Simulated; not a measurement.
Reference: monolayer SnSe in a hypothetical litharge-type structure (P4/nmm), not the puckered layer of real SnSe, relaxed with PBEsol, rigid bands (plane waves, PAW, scalar-relativistic); axes and stresses refer to this cell.

```
SnSe
1.0
    5.08264     0.00000     0.00000
    0.00000     5.08264     0.00000
    0.00000     0.00000    18.79633
Sn Se
2 2
Direct
  0.50000   0.00000   0.56505
  0.00000   0.50000   0.43495
  0.00000   0.00000   0.50000
  0.50000   0.50000   0.50000
```

The hole conductivity mass is 0.42 mₑ. The electron conductivity mass is 0.94 mₑ and the band gap is 1.07 eV.

After one change the values are hole conductivity mass 0.52 mₑ; electron conductivity mass 1.51 mₑ; band gap 1.19 eV. What was changed between the two runs?
A. uniaxial strain xx +4 %, other axes clamped
B. functional r2SCAN, cell and atoms relaxed with it
C. uniaxial strain xx -2 %, other axes clamped
D. uniaxial strain xx +2 %, other axes clamped

B, functional r2SCAN

Masses are for dilute carriers at 300 K, harmonic means over directions unless an axis is named. Spin-orbit coupling is left out unless a row names it; it can change the hole values. The structure type is held under load, also where the real crystal would transform.
